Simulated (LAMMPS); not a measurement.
Simulation of NiAl (CsCl type), a cell 115 Å long along the (001) normal (6318 atoms) with 60 % of it melted and the whole then held at 1520 K and zero normal pressure.

All values are model results, not measurements: classical MD, pair style meam, file MoCoNiVFeAlCr_2nn.meam (LAMMPS).

```json
{
  "interface speed (growth positive)": "18.2 ± 0.7 m/s",
  "direction": "the crystal grows",
  "cost": "very roughly 90 core-minutes"
}
```

Potential: file MoCoNiVFeAlCr_2nn.meam of the LAMMPS distribution; its header cites Wang, J., Kwon, H., Kim, H.S. et al. A neural network model for high entropy alloy design. npj Comput Mater 9, 60 (2023).

Errors shown are sampling errors alone.
